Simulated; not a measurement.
Functionals compared on OH on the 1x1 (0001) surface of hcp Co, ferromagnetic, one in a 2x2 cell, started at the site 'hollow Co-Co-Co over Co at depth 2.0 Å', in the program (plane waves, PAW). The structure was relaxed with PBE; the other rows are single points on it, each with its references at the same level. Cutoff 420 eV.

Model: 18-atom slab, 6.0 Å thick at the start under the adsorbate (thin: gaps and levels are the slab's own), 7x7x1 mesh, Fermi-Dirac 0.1 eV, dipole correction, 8 atoms held, the rest relaxed; no symmetry held; spin-polarised, no spin-orbit, no U, no dispersion correction. At the end it is bonded to 3 Co. In PBE it is, or lies within 0.03 eV of, the lowest of the starts that converged. These notes are the PBE run's. RPBE: The program's check for a lower electronic state was not made. Adsorption energies are against H2O(g) − ½ H2(g). A negative adsorption energy means that the adsorbate is more stable on the surface than in its reference.

| functional | adsorption energy (eV) | work function of the top face (eV) | change of the work function (eV) | magnetic moment of the cell (μB) | rough cost of the single point |
|---|---|---|---|---|---|
| PBE | -0.22 | 3.00 | -1.98 | 27.07 | – |
| RPBE | ? | ? | ? | 27.25 | around 10 core-minutes (rough) |

Complete the blanks.


- RPBE, adsorption energy (eV): 0.04
- RPBE, work function of the top face (eV): 2.88
- RPBE, change of the work function (eV): -1.92

The program is a quantum-chemistry and plane-wave code.
